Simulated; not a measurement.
**Response to strain in BaZrO3**

The parent structure is BaZrO3 in the cubic perovskite structure (space group Pm-3m, No. 221).

```yaml
crystal:
  lattice:
    - [4.18064, 0.00000, 0.00000]
    - [0.00000, 4.18064, 0.00000]
    - [0.00000, 0.00000, 4.18064]
  atoms:
    - { symbol: Ba, position: [0.00000, 0.00000, 0.00000] }
    - { symbol: Zr, position: [0.50000, 0.50000, 0.50000] }
    - { symbol: O, position: [0.50000, 0.00000, 0.50000] }
    - { symbol: O, position: [0.00000, 0.50000, 0.50000] }
    - { symbol: O, position: [0.50000, 0.50000, 0.00000] }
```

Strains are applied to the cell and any free atomic positions relax.

Computed with DFT with PBEsol, PAW potentials and a 420 eV plane-wave cutoff, no spin-orbit coupling.

Notes on the quantities. band gap: an upper bound: an edge found on the path is not a true extremum; the base alone.

```csv
change,band gap,pressure,volume per atom
base,3.17 eV,-0.01 GPa,14.61 Å³
isotropic strain +0.60 %,3.14 eV,-2.81 GPa,14.88 Å³
isotropic strain +1.20 %,3.09 eV,-5.39 GPa,15.15 Å³
isotropic strain +1.80 %,3.05 eV,?,15.42 Å³
isotropic strain +2.40 %,3.01 eV,-9.91 GPa,15.69 Å³
isotropic strain +3.00 %,2.97 eV,-11.87 GPa,15.97 Å³
```

What belongs in the blanks?


- isotropic strain +1.80 %, pressure: -7.75 GPa

No phonon test of stability was made.
